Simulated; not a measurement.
Base system: Pt in the fcc (Cu type) structure (space group Fm-3m, No. 225; relaxed with 0.1 eV smearing).

```yaml
crystal:
  lattice:
    - [0.00000, 1.98594, 1.98594]
    - [1.98594, 0.00000, 1.98594]
    - [1.98594, 1.98594, 0.00000]
  atoms:
    - { symbol: Pt, position: [0.00000, 0.00000, 0.00000] }
```

Cartesian axes are those of the cell as printed.

Calculations: PBE, spin-orbit coupling left out, earlier PAW set.

For the base:

```
Quantity           Result
---------------  --------
Volume per atom  15.66 Å³
Band gap             zero
```

Now apply this change: uniaxial stress, 1 GPa tension along x; all other stress components relax to zero.

What does the calculation give for the energy relative to the base, volume per atom and band gap after the change?

The energy grows by 0.4 meV/atom; the volume per atom grows by 0.022 Å³ (15.66 Å³ → 15.69 Å³); the band gap is still zero.

Load acts through the strain it causes; cell and atoms are relaxed under it. Beyond what the load breaks, stability against distortions was not tested. The final runs are not spin-polarised.
